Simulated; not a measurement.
**Computed paths: Nb-vacancy pair in hcp Ru, neutral cell**

Consider Nb-vacancy pair (Nb on one host Ru site, one Ru site vacant) in hcp Ru, neutral cell. Level of theory: PBE, PAW (plane waves to 420 eV).

Settings: 36 host sites, the relaxed PBE lattice, a 2×2×2 k-point mesh shifted by half a step along c, smearing 0.10 eV, spin-restricted, no image-charge correction. Energies are static. Forms of the defect that were not tried may lie lower.

Barriers: single points on a 4×4×4 k-point mesh shifted by half a step along c at the bands' geometries (they differ from the bands' own by up to 0.22 eV, and are uncertain by about as much).

| Route | Start site over the lowest site run (eV) | Hop (Å) | Forward barrier (eV) | Backward barrier (eV) | Neighbours at the start | Neighbours at the saddle | Saddle order | Forward, on the band's own sampling (eV) |
|---|---|---|---|---|---|---|---|---|
| the Nb atom itself jumps into the vacancy (Nb-vacancy distance between ideal sites 2.66 Å throughout) | 0.00 | 2.39 | 1.01 | 1.01 | 2 Ru at 2.65, 2 Ru at 2.68, 2 Ru at 2.74, Ru at 2.77, 4 Ru at 2.78 Å | 4 Ru at 2.50, 4 Ru at 3.03 Å | not checked, on a symmetry element | 1.22 |
| the Nb atom itself jumps into the vacancy (Nb-vacancy distance between ideal sites 2.72 Å throughout) | 0.02 | 2.57 | 1.46 | 1.46 | 2 Ru at 2.67, 2 Ru at 2.71, 3 Ru at 2.72, 2 Ru at 2.75, Ru at 2.77, Ru at 2.82 Å | Ru at 2.48, 2 Ru at 2.49, Ru at 2.59, 4 Ru at 2.92 Å | not checked, on a symmetry element | 1.56 |

Paths come from nudged elastic bands with a climbing image. Of the routes that converged and passed our checks, the lowest saddle point lies 1.01 eV above the lowest of the sites run (the Nb atom itself jumps into the vacancy (Nb-vacancy distance between ideal sites 2.66 Å throughout)); other sites, such as split forms, and other routes may lie lower. A band can be held on a symmetry element, so unchecked saddle points there may be too high.
